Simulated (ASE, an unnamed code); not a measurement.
One thermal frame of composition Mg2Zn, cell Mg32Zn16, first heated far above this temperature, then brought to it [in the CHGNet run: it was liquid; mean temperature 759 K (target 780 K); density 2.77 g/cm³, volume +8 % from the start cell's], 780 K, computed in the unnamed code (plane waves, PAW) at several levels on the same positions and k-sampling (one point, (1/4, 1/4, 1/4)); no spin polarisation or spin-orbit coupling.

The frame comes from MD with CHGNet (ASE). The base level is PBE (cutoff 420 eV), whose static pressure on this k-sampling is 0.1 GPa. On the run's last frame a denser k-mesh moved the forces by 0.057 eV/Å rms, the static pressure by -0.08 GPa and the free energy by -14 meV/atom, which is about how far such values are converged. That check is the base level's. Differences between levels on one k-sampling err less than the absolute values. Cutoffs of the other levels: 500 eV for r2SCAN, the files' default (420 eV for most) otherwise. Volume per atom 22.76 Å³.

```
level   static pressure less the base's (GPa)  rms force change from the base (eV/Å)                                   cost
------  -------------------------------------  -------------------------------------  -------------------------------------
PBE                                         0                                      0                                 (base)
r2SCAN                                   -1.3                                   0.06  about 5 core-minutes (a rough figure)
```

The unnamed code is a quantum-chemistry and plane-wave program.
